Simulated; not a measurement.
Functionals compared on H2O on the 1x1 (100) surface of monoclinic ZrO2 (cut with top plane 2 O), one in a 1x1 cell, started at the site 'bridge O-O (span 5.2 Å)', in the program (plane waves, PAW). The structure was relaxed with PBE; the other rows are single points on it, each with its references at the same level. Cutoff 420 eV (500 eV for r2SCAN). HSE06 used the coarser mesh 3x3x1.

Host crystal: monoclinic ZrO2, with a band gap (PBE, scalar-relativistic without spin-orbit coupling).

Slab: 27 atoms, 9.4 Å thick at the start under the adsorbate (thin: gaps and levels are the slab's own); k 4x4x1, smearing 0.01 eV, dipole-corrected; 12 atoms held, the rest relaxed; no symmetry held; no spin, no spin-orbit, no U, no dispersion correction. At the end it is bonded to Zr. In PBE it is, or lies within 0.03 eV of, the lowest of the starts that converged. These notes are the PBE run's. Adsorption energies are against H2O(g). A negative adsorption energy means that the adsorbate is more stable on the surface than in its reference.

A dash marks a value that is undefined for that row or was read on another mesh.

```csv
functional,adsorption energy (eV),gap of the slab on its k-mesh (eV),highest filled level below the top vacuum level (eV),rough cost of the single point
PBE,-1.30,3.53,5.74,–
RPBE,-0.98,3.59,5.63,roughly 90 core-seconds
r2SCAN,-1.53,3.97,6.04,very roughly 2.8 core-minutes
HSE06,-1.37,–,–,roughly 40 core-minutes
```

The program is a quantum-chemistry and plane-wave code.
